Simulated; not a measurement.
**Sn, element substitutions**

The parent structure is Sn (space group I4_1/amd, No. 141; a = 5.8862 Å, c = 3.1837 Å).

Each row replaces one element on all its sites; cell and atoms are relaxed.

Calculations: r2SCAN (PAW; 500 eV plane waves; spin-orbit coupling left out).

**Question.** Only one of these has a band gap. Which?
A. Sn → Ni
B. Sn → H
C. Sn → C
D. Sn → Cd

**Answer.** C, Sn → C. Computed: Sn → Ni: zero; Sn → Cd: zero; Sn → H: zero; Sn → C: 4.36 eV

Ni was run ferromagnetic, and H, C and Cd without spin polarisation, so magnetic order in the hypothetical H phase was not tried. Stability against distortions was not tested. As relaxed here, Ni, Cd and H are hypothetical phases, not in the database extracts checked. H and C left the parent's structure type on relaxing and ended in the diamond structure (Fd-3m), so the gap for C is that of diamond, not of carbon in the β-Sn structure.
